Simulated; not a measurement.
## zinc-blende ZnS: the defect Zn vacancy + 1 H

The numbers are results of PBE, PAW (plane waves to 420 eV), not measurements. A supercell of 64 sites (2×2×2 repeats of a cell of 8 atoms) was used; the energies come from a 2×2×2 shifted sampling of its zone. Sites at the start: the Zn site; 1 H on the vacancy's neighbours. Charged cells carry a point-charge image correction with potential alignment at far atoms. Dielectric constants: PBE linear response of the host. Host gap at this level: 2.01 eV. Finite-size and sampling errors can reach tenths of an eV here. PBE underestimates the host's gap, which shifts levels and can delocalise carriers. Spin–orbit coupling is left out. Each state is the lowest found from its start.

Formation energies E_f are given with the Fermi level at the valence-band maximum. Chemical conditions: S-rich (Δμ(Zn) = -1.65 eV, Δμ(H) = -0.15 eV, bounded by H2S molecule; only phases computed here count, gases as isolated molecules at 0 K). Reference phases: H: H2 molecule in a box, Zn: hcp Zn.

The name describes the start; the neighbours show where the atoms ended.

Charges with a result: +1, 0, −1. Others weren't obtained, and one of them could lie lower, also by skipping a charge.

| charge | moment (μB) | largest move off a lattice site (Å) | neighbours of the last H atom of the defect at the end (Å) | image correction with alignment (eV) | E_f, S-rich (eV) |
|---|---|---|---|---|---|
| +1* | not spin-polarised | 0.17 | S 1.36, S 2.91, S 2.91, S 2.91, Zn 3.07, Zn 3.07, Zn 3.07 | – | – |
| 0† | 1.0 | 0.17 | S 1.36, S 2.90, S 2.90, S 2.90, Zn 3.07, Zn 3.07, Zn 3.07 | – | 1.42 |
| −1 | not spin-polarised | 0.16 | S 1.37, S 2.85, S 2.86, S 2.86, Zn 3.07, Zn 3.07, Zn 3.08 | 0.35 | 1.62 |

* At this level the carrier isn't localised at the defect: at charge +1 holes occupy the valence band. Such a state is shallow or no state of the defect, and this cell gives it no level.

† Not settled in this cell, so no level is given: charge 0: a level filled in part, carriers not clearly localised.

Flagged in the runs: a doubtful potential alignment, a strain field that reaches the edge of the cell.
